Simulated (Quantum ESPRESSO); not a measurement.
σyy against uniaxial strain in fcc Ag (space group 225): C12 (Quantum ESPRESSO, PBE)

```
CELL_PARAMETERS angstrom
      0.00000     2.07668     2.07668
      2.04553     0.00000     2.07668
      2.04553     2.07668     0.00000
ATOMIC_POSITIONS crystal
  Ag 0.00000 0.00000 0.00000
```

Computed with PBE, PSlibrary PAW (PBE) pseudopotentials (plane waves; Quantum ESPRESSO). Settings: ecutwfc = 65 Ry; ecutrho = 390 Ry; occupations = smearing; smearing = fd; degauss = 0.0036749 Ry; potentials = {Ag: Ag.pbe-n-kjpaw_psl.1.0.0.UPF}; K_POINTS = automatic 36 36 36 0 0 0; conv_thr = 1e-10 Ry; mixing_beta = 0.7. The cell above is the first row's. The rows stretch one cube axis (x) by the strain ε and hold the other two. Stress is positive in tension. In all rows the k mesh is held.

| ε (%) | σyy (GPa) |
|---|---|
| -1.5 | ? |
| -1.0 | -0.64 |
| -0.5 | -0.20 |
| 0.0 | 0.22 |
| 0.5 | 0.63 |
| 1.0 | 1.02 |
| 1.5 | 1.39 |
| 2.0 | 1.74 |

Fit σyy of the 7 rows that show it with a parabola. Least squares gives σyy = 0.224 + 0.8295·ε - 0.0352·ε². Residuals (row less fit): 0.001, 0.000, -0.004, 0.000, 0.002, 0.001, -0.002; standard error 0.003 (degrees of freedom: 4). The slope at ε = 0, 0.8295 GPa per cent, gives C12 ≈ 100 × 0.8295 = 83 GPa, for the static lattice.

Problem. What does the fit predict for σyy at ε = -1.5, and how far is the calculated value from it?

Solution. σyy = 0.224 + 0.8295 × (-1.5) - 0.0352 × (-1.5)² = -1.099 GPa. The calculation gives -1.10 GPa, which the fit meets to the printed digits. The row lies outside the fitted rows, so this is an extrapolation.

Carrying the step between the two nearest rows on in a straight line would have given -1.08, off by 0.02; series whose last step already gives the withheld value aren't shown. The reference cell has the volume at which an earlier scan in this program and functional put its minimum by a fit. The unstrained cell stands at a pressure of -0.22 GPa, and the constants belong to that pressure. Without a gap such slopes are sensitive to mesh and smearing. Cutoffs and mesh are single choices, not tested for convergence of this quantity. Series with a scatter that would blur these digits, or in which a gap closes, are not shown. Strain series were run only where this level's volume lies within 10 % of a first guess from the measured size.
